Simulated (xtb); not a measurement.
xtb 6.7.1, GFN2-xTB: Ta(O)(OMe)2(NEt2) (CC[N](CC)[Ta](=[O])([O]C)[O]C), 27 atoms. The geometry is a generated start, not checked to be a minimum at this level.

- run flags = --grad
- method = GFN2-xTB
- --acc = 1 (default)
- --etemp (K) = 300 (default)
- basis functions = 66
- valence electrons = 68

```xyz
27

Ta     0.7910     0.8802    -0.5404
O      0.3222     2.5085    -0.2814
O     -0.0322     0.1933    -2.0709
C     -0.9337     0.4240    -3.1065
H     -0.5275     0.0465    -4.0529
H     -1.8800    -0.0958    -2.8994
H     -1.1337     1.4995    -3.2033
O      2.6010     0.4974    -0.3995
C      3.9197     0.9022    -0.2623
H      4.4527     0.2212     0.4125
H      4.4230     0.8916    -1.2377
H      3.9634     1.9171     0.1513
N     -0.0266    -0.0580     1.0542
C     -1.1077     0.4961     1.8620
C     -2.3609     0.8078     1.0381
C      0.2065    -1.4778     1.2547
C     -0.8105    -2.3709     0.5303
H     -1.3619    -0.1986     2.6689
H     -0.7515     1.4322     2.3079
H     -3.1350     1.2222     1.6801
H     -2.1057     1.5384     0.2734
H     -2.7432    -0.0898     0.5597
H      1.2100    -1.7105     0.8804
H      0.1930    -1.7113     2.3296
H     -0.8578    -2.0885    -0.5224
H     -0.5145    -3.4151     0.6041
H     -1.8000    -2.2619     0.9696
```

Charge 0 and multiplicity 1 are set for this test and not shown to be the ground state.

One run each on 1 thread. Values of broydamp tried: 0.02, 0.05, 0.1, 0.2, 0.4 (default), 0.6, 0.8, 1.

Problem. Predict the course of the SCC iterations along this series.

Solution. Fewest SCC iterations, within one of each other: 0.2 with 14, 0.4 (default) with 14, 0.6 with 15. The count rises to 23 at 0.02. All converge to one solution.

```
broydamp       SCC iterations            end
-------------  --------------  -------------
0.02                       23  same solution
0.05                       21  same solution
0.1                        18  same solution
0.2                        14  same solution
0.4 (default)              14  same solution
0.6                        15  same solution
0.8                        17  same solution
1                          18  same solution
```
